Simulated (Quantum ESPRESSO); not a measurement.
A user runs Quantum ESPRESSO on AlTeO4 (Pbcn, 24 atoms in the cell) and asks whether the run is sound. The aim is a self-consistent single point with DFT, PBEsol, plane waves, GBRV 1.5 ultrasoft (PBESOL) pseudopotentials.

Input:

```fortran
&CONTROL
  calculation = 'scf',
  prefix = 'scf',
  outdir = './tmp',
  pseudo_dir = './',
  tprnfor = .true.,
  tstress = .true.,
/
&SYSTEM
  ibrav = 0,
  celldm(1) = 8.755792775,
  nat = 24,
  ntyp = 3,
  ecutwfc = 40,
  ecutrho = 200,
  occupations = 'smearing',
  smearing = 'methfessel-paxton',
  degauss = 0.0099958,
/
&ELECTRONS
  conv_thr = 1.0d-10,
/
ATOMIC_SPECIES
Al    26.9815  al_pbesol_v1.uspp.F.UPF
Te   127.6000  te_pbesol_v1.uspp.F.UPF
O     15.9990  o_pbesol_v1.2.uspp.F.UPF
ATOMIC_POSITIONS {crystal}
Al    0.000000000    0.563670000    0.250000000
Al    0.000000000    0.436330000    0.750000000
Al    0.500000000    0.936330000    0.750000000
Al    0.500000000    0.063670000    0.250000000
Te    0.000000000    0.833320000    0.250000000
Te    0.000000000    0.166680000    0.750000000
Te    0.500000000    0.666680000    0.750000000
Te    0.500000000    0.333320000    0.250000000
O     0.223340000    0.686860000    0.089270000
O     0.776660000    0.313140000    0.910730000
O     0.276660000    0.813140000    0.589270000
O     0.723340000    0.186860000    0.410730000
O     0.723340000    0.813140000    0.910730000
O     0.276660000    0.186860000    0.089270000
O     0.776660000    0.686860000    0.410730000
O     0.223340000    0.313140000    0.589270000
O     0.227700000    0.551440000    0.570880000
O     0.772300000    0.448560000    0.429120000
O     0.272300000    0.948560000    0.070880000
O     0.727700000    0.051440000    0.929120000
O     0.727700000    0.948560000    0.429120000
O     0.272300000    0.051440000    0.570880000
O     0.772300000    0.551440000    0.929120000
O     0.227700000    0.448560000    0.070880000
K_POINTS {gamma}
CELL_PARAMETERS {alat}
   1.000000000     0.000000000     0.000000000
   0.000000000     2.528851811     0.000000000
   0.000000000     0.000000000     1.077065788
```

Output, abridged:

```
     gamma-point specific algorithms are used
     Message from routine setup:
     using ibrav=0 with symmetry is DISCOURAGED, use correct ibrav instead
     G-vector sticks info
     --------------------
     sticks:   dense  smooth     PW     G-vecs:    dense   smooth      PW
   [... lines left out ...]
        16        O      tau(  16) = (   0.2233400   0.7918847   0.6346826  )
        17        O      tau(  17) = (   0.2277000   1.3945100   0.6148753  )
        18        O      tau(  18) = (   0.7723000   1.1343418   0.4621905  )
        19        O      tau(  19) = (   0.2723000   2.3987677   0.0763424  )
        20        O      tau(  20) = (   0.7277000   0.1300841   1.0007234  )
        21        O      tau(  21) = (   0.7277000   2.3987677   0.4621905  )
        22        O      tau(  22) = (   0.2723000   0.1300841   0.6148753  )
        23        O      tau(  23) = (   0.7723000   1.3945100   1.0007234  )
        24        O      tau(  24) = (   0.2277000   1.1343418   0.0763424  )

     number of k points=     1  Methfessel-Paxton smearing, width (Ry)=  0.0100
                       cart. coord. in units 2pi/alat
        k(    1) = (   0.0000000   0.0000000   0.0000000), wk =   2.0000000

     Dense  grid:    43652 G-vectors     FFT dimensions: (  40, 100,  48)

     Smooth grid:    31214 G-vectors     FFT dimensions: (  36,  90,  40)

     Initial potential from superposition of free atoms

     starting charge     131.9898, renormalised to     132.0000
     Self-consistent Calculation

     iteration #  1     ecut=    40.00 Ry     beta= 0.70

     total energy              =    -645.82279134 Ry
     estimated scf accuracy    <       6.69478991 Ry

     iteration #  2     ecut=    40.00 Ry     beta= 0.70

     total energy              =    -647.23202735 Ry
     estimated scf accuracy    <       9.16982993 Ry

     iteration #  3     ecut=    40.00 Ry     beta= 0.70

     total energy              =    -648.95093933 Ry
     estimated scf accuracy    <       0.41747946 Ry

   [... 11 blocks of this kind left out ...]

     iteration # 15     ecut=    40.00 Ry     beta= 0.70

     total energy              =    -649.03226244 Ry
     estimated scf accuracy    <          2.9E-10 Ry

     iteration # 16     ecut=    40.00 Ry     beta= 0.70
     End of self-consistent calculation

     the Fermi energy is     7.7563 ev

!    total energy              =    -649.03226244 Ry
     estimated scf accuracy    <          7.6E-11 Ry
     smearing contrib. (-TS)   =       0.00000039 Ry
     internal energy E=F+TS    =    -649.03226282 Ry

     convergence has been achieved in  16 iterations

     Forces acting on atoms (cartesian axes, Ry/au):

     atom    1 type  1   force =     0.00000000   -0.00362380   -0.00000000
     atom    2 type  1   force =     0.00000000    0.00362380    0.00000000
     atom    3 type  1   force =     0.00000000    0.00362380   -0.00000000
     atom    4 type  1   force =     0.00000000   -0.00362380    0.00000000
   [... lines left out ...]

     Total force =     0.066208     Total SCF correction =     0.000017

          total   stress  (Ry/bohr**3)                   (kbar)     P=     -108.99
  -0.00064833   0.00000000   0.00000000          -95.37        0.00        0.00
   0.00000000  -0.00058668   0.00000000            0.00      -86.30        0.00
   0.00000000   0.00000000  -0.00098762            0.00        0.00     -145.28

   JOB DONE.
```

Task: Can these results be used? Check the input.

Result: The run is not sound. The fault is a single k-point for a small cell that has partly filled bands in this non-spin-polarised calculation. One k-point cannot sample the Fermi surface of a small cell. To fix it, use a converged k-point mesh. The run converged in 16 iterations without an error; against the sound input the free energy falls by 188 meV/atom, the pressure goes from -6.82 to -10.90 GPa and the largest force goes from 0.536 to 0.484 eV/Å.

The sound input it was made from differs as follows (other fixes are possible):
```diff
-K_POINTS {gamma}
+K_POINTS {automatic}
+5 2 5  0 0 0
```

With that input, the run converged in 12 iterations: free energy E − TS -8826.0312 eV; Fermi level (on the code's own zero) 7.66 eV; pressure -6.82 GPa; largest force (vector length) 0.536 eV/Å (DFT, PBEsol, plane waves, GBRV 1.5 ultrasoft (PBESOL) pseudopotentials).

On the sound input: the starting cell comes from a database of computed structures (which also holds hypothetical and non-ambient phases and stackings), without a prior relaxation at this level. Its lattice was rescaled by a random factor within 2.5 % of one. With a pressure of about -7 GPa the cell is away from its equilibrium volume at this level. The run gives no clean gap (levels at the Fermi energy touch, overlap or are partly filled at this smearing), which alone does not show that the compound is a metal. Both runs are without spin polarisation, although AlTeO4 has an odd number of electrons per formula unit; magnetic states were not tried and could change the energy and the gap.
